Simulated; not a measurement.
Consider the formation energy of SiGeC2 (P3m1) from the elements. Reaction: 2 C (graphite) + Si (diamond) + Ge (diamond) → SiGeC2 (P3m1). A negative value means that the right-hand side lies lower. The value is per atom of the solid.

SiGeC2 (P3m1), 4 atoms in the cell; this is a structure built by hand that this text hasn't matched to a measured one, k-point mesh 12×12×8 on the run's own vectors.
```
CELL_PARAMETERS angstrom
      3.14733     0.00000     0.00000
     -1.57367     2.72567     0.00000
      0.00000     0.00000     5.18061
ATOMIC_POSITIONS crystal
  Ge 0.00000 0.00000 0.00044
  C  0.33333 0.66667 0.13545
  Si 0.33333 0.66667 0.49941
  C  0.00000 0.00000 0.61503
```

C (graphite, P6₃/mmc), 4 atoms in the cell, k-point mesh 18×18×6 on the run's own vectors. Conventional cell: a = 2.465 Å, b = 2.465 Å, c = 6.742 Å, α = 90.00°, β = 90.00°, γ = 120.00°.

Si (diamond, Fd-3m), 2 atoms in the cell, k-point mesh 10×10×10 on the run's own vectors. Conventional cell: a = b = c = 5.421 Å, α = β = γ = 90.00°.

Ge (diamond, Fd-3m), 2 atoms in the cell, k-point mesh 10×10×10 on the run's own vectors. Conventional cell: a = b = c = 5.6998 Å, α = β = γ = 90.00°.

All numbers come from an electronic-structure code, plane waves with PAW, the program's default PAW set, cutoff 420 eV, 500 eV for r2SCAN. The structures are at rest with PBE+D3(BJ); other levels are single points on them. HSE06 runs on coarser k-point meshes, mended by the PBE difference between the two meshes. Some cells are metallic or hold partly filled levels, where a hybrid on a coarse mesh is less sure. Neutral cells; Fermi-Dirac smearing of at most 0.05 eV in the solids, energies taken to zero width. The lattices are those relaxed with PBE+D3(BJ), so at other levels the solids can be strained, which adds to the spread. A dispersion term (D3(BJ), or D4 for r2SCAN) was computed beside these levels and is taken off wherever the name lacks it. Nuclei at rest; no vibrational terms. The state moves with the level: Ge (diamond) is free of partly filled levels with HSE06 but metallic or partly filled with PBE.

Task: Give the value at the level PBE+D3(BJ).

Result: 0.07 eV/atom, for 2 C (graphite) + Si (diamond) + Ge (diamond) → SiGeC2 (P3m1).

Task: List the value at the remaining levels and say how far they part.

Result: 
| Method | value (eV/atom) | less PBE+D3(BJ) |
|---|---|---|
| PBE | 0.13 | 0.06 |
| r2SCAN | 0.05 | -0.02 |
| HSE06 | 0.07 | 0.00 |

The levels span 0.08 eV/atom, from r2SCAN (0.05) to PBE (0.13).
